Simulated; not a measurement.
MgSe (F-43m, No. 216, 2 atoms in the cell; start mp-13031; a measured phase of this formula has another space group), treated with HSE06 (plane waves, PAW).

Numerical settings: plane-wave cutoff 520 eV, 8×8×8 k mesh, finite displacements, scalar-relativistic PAW data made under PBE.

Cell (relaxed at this level):

```
CELL_PARAMETERS angstrom
      0.00000     2.97676     2.97676
      2.97676     0.00000     2.97676
      2.97676     2.97676     0.00000
ATOMIC_POSITIONS crystal
  Mg 0.00000 0.00000 0.00000
  Se 0.25000 0.25000 0.25000
```

### Question
Give the computed zone-centre TO phonon frequency.

### Answer

- zone-centre TO phonon frequency: 271 cm⁻¹

Note: the relaxation could not lower the start's symmetry, so the cell can be a saddle point above a distorted one.

It cost very roughly 3 core-hours of CPU time.

A start named mp-… is a Materials Project structure, which need not be a measured phase.
